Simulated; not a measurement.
A periodic model of beta Si3N4, C interstitial: The frame is taken from a snapshot of dynamics held at 900 K (mean kinetic temperature of the stretch 898 K), run with the CHGNet potential and a short-range wall. The name is that of the starting crystal, which the dynamics can distort; the cell is held at a set size, which can lie a per cent or two off the relaxed lattice, and any defect was built in by hand and is neutral. The stretch lasted under a few ps.

```xyz
85
Lattice="7.6004 0.0000 0.0000 0.0000 13.1643 0.0000 0.0000 0.0000 8.7073" Properties=species:S:1:pos:R:3 pbc="T T T"
Si     2.2633     1.1160     2.1445
Si     0.0186     2.6876     0.5765
Si     5.2926     1.5148     2.3904
Si     1.4225     5.4501     0.7330
Si     5.9547     5.1202     0.6430
Si     3.3499     3.7106     2.1637
N      3.6924     2.1625     2.2280
N      7.5286     4.4185     0.6317
N      0.8820     2.0982     2.0334
N      5.9647     2.0925     0.8825
N      1.4956     6.3932     2.1545
N      2.5761     4.2659     0.7576
N      2.3704     0.2285     0.6870
N      4.9848     4.6177     2.0983
Si     6.2307     7.9578     1.9319
Si     4.0454     9.2650     0.6190
Si     1.7455     8.0660     2.1659
Si     5.2882    12.0738     0.7828
Si     2.3590    11.6135     0.6557
Si     0.0305    10.5961     2.2044
N      0.0270     8.8886     1.9653
N      3.9345    11.0610     0.7838
N      4.7703     8.7675     2.1938
N      2.5054     8.5413     0.6700
N      5.0873    13.0074     2.3184
N      6.7475    10.9479     0.7925
N      6.2605     6.8381     0.7148
N      1.5689    11.1656     2.2093
Si     2.0470     1.0827     5.1416
Si     0.0528     2.6521     3.5813
Si     5.2607     1.6659     5.2735
Si     1.3000     5.3812     3.5860
Si     5.8780     4.8083     3.5849
Si     3.4705     3.7371     5.1853
N      3.5466     2.0094     5.1658
N      7.5524     4.4275     3.6024
N      0.7717     2.0804     4.8648
N      6.0420     2.1759     3.7295
N      1.3534     6.2925     4.9910
N      2.6223     4.3543     3.7774
N      2.1643     0.1721     3.5316
N      5.0410     4.4585     5.0969
Si     6.2900     7.7305     5.1681
Si     4.1261     9.2307     3.6695
Si     1.7646     7.9477     4.9920
Si     5.3476    12.0236     3.7855
Si     2.3726    11.6746     3.8059
Si     7.5961    10.3660     5.1022
N      0.1492     8.6840     5.1328
N      3.9432    11.0094     3.7043
N      4.8349     8.7451     5.1184
N      2.4077     8.6751     3.5666
N      5.3649    13.1435     5.1540
N      6.8082    10.8773     3.6667
N      6.5847     7.0486     3.4087
N      1.5306    11.0334     5.2024
Si     2.1699     1.2513     7.9552
Si     0.0840     2.6467     6.3111
Si     5.1145     1.6251     8.0784
Si     1.3975     5.3886     6.5081
Si     5.9213     5.0370     6.5047
Si     3.5085     3.9177     8.0145
N      3.5551     2.1565     7.8815
N      7.5040     4.3285     6.4418
N      0.8281     2.2328     7.9048
N      6.0527     2.0477     6.6667
N      1.4561     6.4294     7.9707
N      2.7207     4.1989     6.6315
N      1.9953     0.1580     6.5458
N      5.0460     4.4986     7.9080
Si     6.3663     7.7790     7.9166
Si     4.1452     9.2051     6.5049
Si     1.6020     8.1878     7.9091
Si     5.3798    12.0717     6.5993
Si     2.3028    11.6466     6.6581
Si     7.4566    10.6845     7.9850
N      0.0550     8.9241     7.8480
N      3.8602    11.0150     6.5851
N      4.9594     8.7818     7.9452
N      2.5327     8.5443     6.5249
N      5.1835    13.0781     7.9628
N      6.7158    11.0271     6.3913
N      6.2873     6.7866     6.5918
N      1.4520    11.2091     8.0079
C      5.5892     6.5022     4.0381
```

Calculation: PBE, scalar-relativistic without spin-orbit coupling (plane waves to 420 eV, PAW). Sampling: a 2×2×2 Γ-centred mesh; Fermi-Dirac width 0.02 eV; no spin polarisation.

Q: What static pressure (without the ions' kinetic part) does the frame have on this sampling and cutoff?

A: 10.82 GPa

Q: List the forces that the calculation returns.

A: 
```
atom     Fx     Fy     Fz
----  -----  -----  -----
Si1    1.01  -0.23  -0.57
Si2   -0.94   0.42   2.95
Si3   -1.10   0.89  -2.77
Si4   -3.15   0.69  -1.29
Si5   -1.17  -0.95   1.70
Si6    1.54   5.39   2.31
N7    -0.61  -3.69   0.35
N8     0.29   0.87   0.28
N9    -1.84   1.44   1.29
N10    1.01  -0.31  -2.06
N11    0.06  -1.13   0.67
N12    1.91  -0.66  -1.14
N13   -0.44  -0.43  -1.13
N14    0.14  -0.37  -0.69
Si15   2.35  -0.36   2.92
Si16   0.58   1.12   1.89
Si17  -3.26   1.90  -2.24
Si18   0.50   0.63   0.36
Si19  -1.28   1.86   3.80
Si20  -0.80  -2.19   0.02
N21    2.91  -0.79   0.42
N22    0.27  -2.64  -0.94
N23    0.42  -0.21  -2.13
N24   -0.15   0.07  -0.40
N25    1.86  -1.69  -0.47
N26   -3.32   3.71  -1.20
N27   -0.56  -0.79  -2.91
N28    2.04   0.81  -0.19
Si29   4.23  -1.93  -3.16
Si30  -0.06   2.40  -5.87
Si31  -1.87  -0.95  -2.51
Si32   1.16   0.76  -0.71
Si33  -2.57  -0.73  -0.54
Si34   0.01   0.48  -1.84
N35    0.50   1.09  -0.29
N36   -1.97  -2.34  -0.61
N37    1.02  -0.53   4.79
N38   -0.49  -0.07   1.06
N39    0.89   0.73   2.34
N40    1.44  -1.91  -2.23
N41    0.12   0.51   3.83
N42    0.05  -1.82   1.69
Si43  -0.21   0.18  -2.09
Si44  -2.03   2.26  -0.53
Si45  -1.70   2.54   1.93
Si46   0.33  -0.07  -0.91
Si47  -1.52  -1.69  -2.65
Si48  -0.24  -0.04  -0.87
N49   -0.09  -0.45   0.15
N50    0.89  -0.87   0.61
N51    2.41  -0.43  -1.66
N52    2.34  -0.70   1.73
N53    0.10  -3.54  -0.07
N54   -2.65   2.46   0.31
N55    0.63   2.89  -1.52
N56    1.63   1.43  -0.69
Si57   0.41  -3.45   0.79
Si58  -1.75   0.58   4.31
Si59   2.66  -0.44   0.99
Si60  -1.31  -0.39   0.51
Si61  -0.06  -0.03  -0.91
Si62  -0.93  -2.12   2.26
N63    1.17   1.87   1.04
N64    1.37   1.73  -0.20
N65   -0.30  -0.48  -2.16
N66    1.52   1.10   0.07
N67   -0.06  -1.18  -0.70
N68   -3.56   3.13  -2.57
N69    0.50   1.36   0.74
N70    2.58   2.43   1.51
Si71   0.26   0.50   2.01
Si72  -2.77   2.74   2.11
Si73   0.36  -0.48   0.62
Si74  -2.54   0.30  -1.98
Si75  -0.31  -0.65  -3.05
Si76  -0.14  -2.89  -1.03
N77    0.03  -0.68   0.51
N78    2.77  -0.16   0.27
N79   -0.53   0.33   0.51
N80    0.35  -0.86  -1.56
N81    0.88  -1.99   2.33
N82   -0.73   0.82   3.57
N83   -0.21  -2.14  -0.04
N84   -0.01  -0.64   0.94
C85   -0.24  -1.34   0.56
```
(forces in eV/Å)
